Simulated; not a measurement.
The reference is BP in the zinc blende structure (space group F-43m, No. 216; a = 4.548 Å).

(Cell as relaxed with PBE.)

Levels (PAW): PBE (420 eV, spin-orbit coupling left out); r2SCAN (500 eV, no spin-orbit coupling).

Each level relaxes its own structure.

```tsv
base	PBE	r2SCAN
volume per atom	11.76 Å³	11.67 Å³
lattice parameter a	4.548 Å	4.537 Å
band gap	1.25 eV	1.41 eV
```

Modification: a fraction x = 0.5 of the B sites is given to Al, ordered in a cell of 4 atoms (starting symmetry R3m) and fully relaxed.

| quantity | PBE | r2SCAN |
|---|---|---|
| gap character (in this cell's own zone, which can be folded) | indirect, Γ → k = (0.091, -0.455, -0.455) in the run's primitive reciprocal basis | ___ |
| mixing energy | +0.302 eV/atom | ___ |
| band gap | 0.62 eV | ___ |
| shift of the gap caused by the change | -0.63 eV | ___ |

### Question
What does r2SCAN give?

### Answer

- gap character (in this cell's own zone, which can be folded), r2SCAN: indirect, Γ → k = (0.091, -0.455, -0.455) in the run's primitive reciprocal basis
- mixing energy, r2SCAN: +0.317 eV/atom
- band gap, r2SCAN: 0.90 eV
- shift of the gap caused by the change, r2SCAN: -0.51 eV

PBE's mixing energy lies 0.0153 eV/atom below r2SCAN's; PBE's band gap lies 0.28 eV below r2SCAN's; PBE's shift of the gap caused by the change lies 0.12 eV below r2SCAN's; the two agree on the gap character. Neither level is exact; r2SCAN is the comparison here, not a measurement.

Each cell is one ordered arrangement of few atoms, which overstates ordering effects compared with a random alloy. Whether these cells are dynamically stable was not tested. Labels are those of the standard path for the cell's own space group.
